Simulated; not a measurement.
Cells marked so need not be the phases stable at ambient conditions, and some may be hypothetical.

By PBEsol, each system below comes out a metal.

G/A = (e²/h) × open channels of both spins per area, as a mean over 0.1 eV about the Fermi level, without spin-orbit coupling, for the cells as given.

A. Co3Si (P6_3/mmc, not sure to be the ambient phase, 8 atoms a cell, 10.7 Å³ an atom, -13 GPa at this level), current normal to (110), run without spin polarization, though it may be magnetic
B. Si (I4_1/amd, not sure to be the ambient phase, 2 atoms a cell, 14.9 Å³ an atom), current normal to (110)
C. Fe3Ge (Fm-3m, not sure to be the ambient phase, 4 atoms a cell, 11.9 Å³ an atom, -11 GPa at this level), current normal to (111), imposed ferromagnetic order

Question: Put the candidates in order of ballistic conductance per area, lowest first, for PBEsol.

Answer: A (0.44 × 10¹⁵ S/m²), C (0.92 × 10¹⁵ S/m²), B (1.2 × 10¹⁵ S/m²)
